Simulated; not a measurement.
In_As+As_In in zinc-blende InAs (start: the As site; In 2.68 Å away; 64-site cell, 2×2×2 shifted sampling), charge 0. All values below come from PBE, PAW (plane waves to 420 eV).

```yaml
total_energy_of_the_defect_cell: -334540.4029 eV
total_energy_of_the_perfect_cell: -334542.9119 eV
```

The defect swaps one In with one As, so no atoms are added or removed and the chemical potentials drop out of its formation energy: E_f = E(defect) − E(perfect) − Σ n μ = 2.509 − (0.000) = 2.51 eV.
